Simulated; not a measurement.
# Na2CO3, pressure series

Consider Na₂CO₃ (space group P6_3/mmc, No. 194; a = 5.276 Å, c = 6.355 Å; a cell from a computed database, its experimental status unchecked).

Cell and atoms are relaxed at each pressure.

Computed with PBE, no spin-orbit coupling.

Two rows of this table had their results exchanged by mistake.

| pressure | volume per atom (Å³) | shortest distance (Å) | band gap |
|---|---|---|---|
| pressure −2 GPa | 13.57 | 1.300 | 2.97 eV |
| pressure −1 GPa | 13.13 | 1.298 | 3.08 eV |
| pressure 3 GPa | 9.11 | 1.265 | 4.67 eV |
| pressure 7 GPa | 11.19 | 1.287 | 3.69 eV |
| pressure 15 GPa | 10.20 | 1.278 | 4.10 eV |
| pressure 30 GPa | 11.94 | 1.292 | 3.43 eV |
| pressure 50 GPa | 8.24 | 1.250 | 4.73 eV |
| pressure 75 GPa | 7.54 | 1.235 | 4.72 eV |
| pressure 100 GPa | 7.05 | 1.222 | 4.73 eV |

### Question
Which two?

### Answer
The rows for pressure 3 GPa and pressure 30 GPa: the volume has to fall steadily with pressure, so 11.94 Å³ belongs to pressure 3 GPa and 9.11 Å³ to pressure 30 GPa.

From pressure 30 GPa on, the axis ratios lie over 15 % from the base's, so the cell there is far from its starting form. Load acts through the strain it causes; cell and atoms are relaxed under it. Stability against distortions was not tested. Competing high-pressure phases were not computed.
